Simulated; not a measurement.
Take MgSe in the rock salt structure (space group Fm-3m, No. 225; a = 5.508 Å) as the base.

Structures relaxed with plane-wave PAW DFT at the PBE level (unnamed code 420 eV), scalar-relativistic without spin-orbit coupling.

Base:

Simulated powder pattern, Cu Kα1, λ = 1.54056 Å (kinematic, ideal powder, no thermal factors, no anomalous dispersion; the 10 strongest lines at most, above 2 %, up to 2θ = 90°):

```csv
2θ (°),I/Imax (%),hkl
28.04,51,(111)
32.48,100,(200)
46.60,72,(220)
55.27,23,(311)
57.95,25,(222)
68.03,11,(400)
75.12,9.5,(331)
77.42,31,(420)
86.49,23,(422)
```

It is then changed as follows: an isotropic linear strain of −3.00 %, atoms relaxed at fixed cell.

Q: How do the reflections move or split?

A: 
Simulated powder pattern, Cu Kα1, λ = 1.54056 Å (kinematic, ideal powder, no thermal factors, no anomalous dispersion; the 10 strongest lines at most, above 2 %, up to 2θ = 90°):

```csv
2θ (°),I/Imax (%),hkl
28.92,52,(111)
33.52,100,(200)
48.13,71,(220)
57.13,22,(311)
59.92,24,(222)
70.44,11,(400)
77.87,9.5,(331)
80.29,30,(420)
89.87,24,(422)
```

The indices refer to the base's conventional cell; one index is shown for lines that coincide.

Whether these cells are dynamically stable was not tested.
